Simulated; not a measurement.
Start of a relaxation of Ga0.625In0.375P (zinc blende type, (001) cell of 16 atoms) strained to GaP (held in plane at the lattice of GaP; the alloy is one fixed pattern in a 16-atom cell, repeated, and so ordered):

```xyz
16
Lattice="7.7878 0.0000 0.0000 0.0000 7.7878 0.0000 0.0000 0.0000 5.7915" Properties=species:S:1:pos:R:3 pbc="T T T"
Ga     0.0000     0.0000     0.0000
Ga     0.0000     3.8939     0.0000
In     3.8939     0.0000     0.0000
Ga     3.8939     3.8939     0.0000
P      1.9469     0.0000     1.4479
P      1.9469     3.8939     1.4479
P      5.8408     0.0000     1.4479
P      5.8408     3.8939     1.4479
Ga     1.9469     1.9469     2.8958
In     1.9469     5.8408     2.8958
In     5.8408     1.9469     2.8958
Ga     5.8408     5.8408     2.8958
P      0.0000     1.9469     4.3436
P      0.0000     5.8408     4.3436
P      3.8939     1.9469     4.3436
P      3.8939     5.8408     4.3436
```

Calculation: PBE (plane waves to 420 eV, PAW). No spin–orbit coupling. Its k-point mesh 4×4×6, Fermi–Dirac width 0.01 eV.

Held fixed: cell quantities a, b, angles; free forces relaxed under 0.015 eV/Å.

**Question.** What does it relax into, and how much energy is released?

**Answer.** The energy falls by 0.786 eV, and the end has space group C222, which the start had and the run cannot lower.

```xyz
16
Lattice="7.7878 0.0000 0.0000 0.0000 7.7878 0.0000 0.0000 0.0000 5.8256" Properties=species:S:1:pos:R:3 pbc="T T T"
Ga     0.0000     0.0000     0.0117
Ga     0.0000     3.8939     0.0000
In     3.8939     0.0000     0.0000
Ga     3.8939     3.8939    -0.0117
P      1.8535     0.0920     1.4847
P      1.9374     3.8219     1.3713
P      5.9343    -0.0920     1.4847
P      5.8504     3.9659     1.3713
Ga     1.9030     1.9908     2.9128
In     1.9202     5.8140     2.9128
In     5.8676     1.9737     2.9128
Ga     5.8847     5.7969     2.9128
P      0.0720     1.9565     4.4543
P     -0.0720     5.8313     4.4543
P      3.8018     2.0404     4.3409
P      3.9859     5.7474     4.3409
```
